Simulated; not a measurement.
System: interstitial Li in chalcopyrite CuInS2 (charge state +1). All values below come from PBE, PAW (plane waves to 420 eV).

Cell of 64 host sites held at the relaxed PBE lattice; one k-point at (0.250, 0.250, 0.250); Fermi-Dirac width 0.05 eV, spin-restricted; finite-size errors left in. No zero-point or tunnelling terms. PBE gaps are too small, and in this host the defect's levels may merge with the bands. The charge state is imposed; whether it is stable for some Fermi level was not computed. Sites that were not tried may lie lower.

Barriers: single points on a 2×2×2 k-point mesh shifted by half a step at the bands' geometries.

The step: one Li atom jumps by itself. Atoms about the jump, Cartesian Å from the middle of the jump, before and after:

| atom | x0 | y0 | z0 | x1 | y1 | z1 |
|---|---|---|---|---|---|---|
| Li1 | -0.68 | -0.53 | -0.65 | 0.68 | 0.53 | 0.65 |
| S2 | 0.70 | -1.86 | 0.72 | 0.71 | -1.86 | 0.71 |
| S3 | 0.78 | 0.84 | -2.06 | 0.84 | 0.85 | -2.01 |
| S4 | -2.10 | 0.77 | 0.71 | -2.03 | 0.70 | 0.67 |
| Cu5 | 2.10 | -0.57 | -0.69 | 2.24 | -0.70 | -0.75 |
| Cu6 | -0.70 | -0.54 | 2.11 | -0.78 | -0.65 | 2.20 |
| In7 | -0.72 | 2.43 | -0.70 | -0.80 | 2.41 | -0.80 |
| S8 | 3.47 | 0.67 | 0.69 | 3.43 | 0.70 | 0.71 |
| S9 | 0.54 | 0.84 | 3.49 | 0.55 | 0.84 | 3.44 |
| In10 | 2.11 | 2.24 | 2.11 | 2.19 | 2.38 | 2.21 |

### Question
Give the saddle-point geometry and the barrier.

### Answer

```
atom      x      y      z
----  -----  -----  -----
Li1    0.14   0.14   0.08
S2     0.73  -1.92   0.74
S3     0.82   0.89  -2.04
S4    -2.07   0.75   0.67
Cu5    2.31  -0.66  -0.71
Cu6   -0.76  -0.60   2.25
In7   -0.79   2.52  -0.78
S8     3.48   0.69   0.71
S9     0.53   0.84   3.49
In10   2.10   2.28   2.12
```
It lies 0.37 eV above the start and 0.098 eV above the end. The saddle point's order was not checked.
